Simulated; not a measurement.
Run on SrGaSnH (P3m1, 4 atoms in the cell): zone-centre phonon calculation.

Level of theory: LDA (PW92), default PAW files made with PBE (plane waves).

```yaml
crystal:
  lattice:
    - [4.47396, 0.00000, 0.00000]
    - [-2.23698, 3.87456, 0.00000]
    - [0.00000, 0.00000, 5.15002]
  atoms:
    - { symbol: Sr, position: [0.00000, 0.00000, 0.99846] }
    - { symbol: Ga, position: [0.66667, 0.33333, 0.60088] }
    - { symbol: Sn, position: [0.33333, 0.66667, 0.45056] }
    - { symbol: H, position: [0.66667, 0.33333, 0.93940] }
```

Reference input (self-consistent single point, DFT, LDA (PW92), plane waves, default PAW files made with PBE): basis.ecutwfc = 30.9 Ry; kpoints.mp_grid.grid = 7 7 5; hamiltonian.xc = lda; hamiltonian.pseudopotentials = {kind: paw} (the program's default PAW files); scf.occupations.method = fermi_dirac; scf.occupations.width = 0.0015 Ry. This run's input differs from it in these lines:

Input:
```diff
@@ -13,3 +13,3 @@
 kpoints:
-  mp_grid: { grid: [7, 7, 5] }
+  mp_grid: { grid: [4, 4, 3] }
 hamiltonian:
@@ -18,7 +18,7 @@
 scf:
-  occupations: { method: fermi_dirac, width: 0.0015 Ry }
-output:
-  forces: true
-  eigenvalues: true
-  stress: true
+  occupations: { method: fixed }
+phonons:
+  method: dfpt
+  dielectric: true
+  rigid_motions: translations
```

Log, with long lists cut:

```
SCF iter   1: F=—  HF=-13048.423899 eV  |F-HF|=—  |Δ(HF+E_count)|=         —  Δρ=7.31e-3  dr2=3.20e-2  ethr=1.77e-3  ⟨swp⟩=5.7  Hψ=1677  notcnv=0  defer=21
all-band conjugate gradients solve this SCF's bands
preconditioner: auto → Resta (q_TF=auto, 2.366 Å⁻¹)
SCF iter   2: F=—  HF=-13048.414270 eV  |F-HF|=—  |Δ(HF+E_count)|=   9.63e-3  Δρ=3.21e-3  dr2=5.34e-3  ethr=8.42e-5  ⟨swp⟩=2.1  Hψ=638  notcnv=0  defer=32
   [... lines left out ...]
SCF iter   7: F=—  HF=-13048.412840 eV  |F-HF|=—  |Δ(HF+E_count)|=   1.52e-8  Δρ=5.71e-6  dr2=4.00e-8  ethr=9.43e-10  ⟨swp⟩=3.0  Hψ=666  notcnv=0  defer=2
SCF iter   8: F=—  HF=-13048.412840 eV  |F-HF|=—  |Δ(HF+E_count)|=   4.68e-9  Δρ=1.02e-6  dr2=1.16e-9  ethr=1.05e-10  ⟨swp⟩=2.5  Hψ=722  notcnv=0  defer=2
SCF iter   9: F=—  HF=-13048.412840 eV  |F-HF|=—  |Δ(HF+E_count)|=  2.00e-10  Δρ=2.81e-7  dr2=1.24e-10  ethr=3.06e-12  ⟨swp⟩=2.0  Hψ=705  notcnv=0  defer=2
SCF iter  10: F=-13048.412840 eV  HF=-13048.412840 eV  |F-HF|=0.00e0  |Δ(HF+E_count)|=  4.00e-11  Δρ=7.42e-8  dr2=4.84e-12  ethr=1.00e-12  ⟨swp⟩=10.2  Hψ=2760  notcnv=0
SCF 1 converged in 10 iterations: F = -13048.412840 eV  dr2 = 4.84e-12
DFPT response loops at Γ: preconditioner auto → Resta (q_TF=auto, 2.366 Å⁻¹)  ε∞=9.4 (no band partly filled) …
── the response to a field inside a basis, on 16×16×6 k-points: an SCF that follows is theirs, and a resumed run solves both again ──
Crystal: 4 atoms, lattice volume = 89.274 Å³
Bands: 20, of which v1, the nominal top of the filled ones, is band 19 counted from 1 (18 counted from 0)
k-points: 408
Initial density: handed on by an earlier stage of this run
Initial wavefunctions: pseudopotential atomic-orbital guess (no wavefunctions were taken with the density)
Eigensolver: Dense (408 Hₖ)
   [... lines left out ...]
WARN: field response: inside a basis, on 16×16×6 points, no mesh in reach settles it …
WARN: field response: ε∞ stands inside a basis, on 16×16×6 points …
Free energy (F): -13048.412840 eV
Fermi energy:    8.039618 eV
   [... lines left out ...]
         99.17      1             0.7867
   [... 6 lines left out ...]
  optical modes at Γ + LO–TO along q̂ = [0.0000, 0.0000, 1.0000]:
      ω (cm⁻¹)  modes    IR ((D/Å)²/amu)
         94.11      2             2.1056
        118.30      1             1.9883
        137.41      1             0.0073
        201.27      2             1.6503
        655.88      2            99.7202
       1187.91      1            68.6138
```

The ground state converged in 10 iterations; with the second SCF, for the field response, the run took 16.

Summary of the result:
* **Free energy E − TS (on the zero of these files)**: -13048.4128 eV
* **Highest filled level on the 4×4×3 k-point mesh (on the code's own zero; the valence band's true top lies higher, between these points)**: 8.04 eV
* **Gap on the 4×4×3 k-point mesh**: 0.68 eV (not converged: the reference input's 7×7×5 mesh gives 0.47 eV)
* **Zone-centre frequencies (cm⁻¹; negative means imaginary; from the same coarse 4×4×3 mesh, not shown to be converged)**: 0, 0, 0, 94, 94, 99, 137, 201, 201, 656, 656, 1131
* **ε∞, solved on 16×16×6 k-points, which do not settle it (estimated error 0.8) (xx, yy, zz)**: 22.3, 22.3, 12.4
* **Born charges from the same 16×16×6 points (estimated error 0.3 e; mean of the diagonal, e)**: Sr 2.32, Ga 0.92, Sn -1.68, H -1.56

The starting cell comes from a database of computed structures (which also holds hypothetical and non-ambient phases and stackings), without a prior relaxation at this level. Its lattice was rescaled by up to half a per cent. The frequencies listed for the zone centre hold no LO-TO term.

Cost on one core of a shared machine: roughly 4 min.
